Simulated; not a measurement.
## Quick settings and what they miss: ZrTi₂ (P6/mmm, 3 atoms in the cell)

Self-consistent single point.

```
ZrTi2
1.0
    4.62803     0.00000     0.00000
   -2.31402     4.00799     0.00000
    0.00000     0.00000     2.94218
Zr Ti
1 2
Direct
  0.00000   0.00000   0.00000
  0.66667   0.33333   0.50000
  0.33333   0.66667   0.50000
```

Method of the run: PBEsol, PAW files made with PBE (plane waves).

Base settings: basis.ecutwfc = 420 eV; kpoints.mp_grid.grid = 6 6 8; hamiltonian.xc = pbesol; hamiltonian.pseudopotentials = {kind: paw} (the program's default PAW files); scf.occupations.method = gaussian; scf.occupations.width = 0.05 eV.

Tight run (finer mesh or higher cutoff; not a proven limit): basis.ecutwfc: 420 eV → 590 eV; kpoints.mp_grid.grid: 6 6 8 → 9 9 11; scf.convergence.dr2_threshold: default (1e-07 eV) → 1e-09 eV. It gave Fermi level (on the code's own zero) 14.37 eV; pressure 2.84 GPa.

Quick runs, as changes from the base:
- A: the base itself
- B: basis.ecutwfc: 420 eV → 210 eV; kpoints.mp_grid.grid: 6 6 8 → 8 8 8; scf.convergence.dr2_threshold: default (1e-07 eV) → 0.0001 eV
- C: kpoints.mp_grid.grid: 6 6 8 → 4 4 4; scf.occupations.method: gaussian → cold; scf.occupations.width: 0.05 eV → 0.272 eV
- D: basis.ecutwfc: 420 eV → 210 eV; kpoints.mp_grid.grid: 6 6 8 → 4 4 4; scf.occupations.method: gaussian → cold; scf.occupations.width: 0.05 eV → 0.5 eV; scf.convergence.dr2_threshold: default (1e-07 eV) → 0.0001 eV

Energies are extrapolated to zero smearing width, which holds to low order in the width alone.

The count of work is k-points × plane waves × bands × iterations; it is no time. 

Pressures in the table are the program's without its Pulay estimate, at a fixed set of plane waves; the tight run's value above holds the estimate.

The starting cell comes from a database of computed structures (which also holds hypothetical and non-ambient phases and stackings), without a prior relaxation at this level. Its lattice was rescaled by a random factor within 2.5 % of one. Spin polarisation is off.

| run | energy less tight (meV/atom) | pressure less tight (GPa) | count of work / tight |
|---|---|---|---|
| A | 1.6 | -0.04 | 0.23 |
| B | 1683.8 | -75.76 | 0.099 |
| C | -19.8 | -0.40 | 0.092 |
| D | 1677.8 | -76.54 | 0.024 |

Among the runs at the tight run's level, the energy misses run from 1.6 to 1683.8 meV/atom.

Left out of this page: 2 runs of the series unsound by tests on forces, stress, charge or solver warnings.

Keys are those of the program.
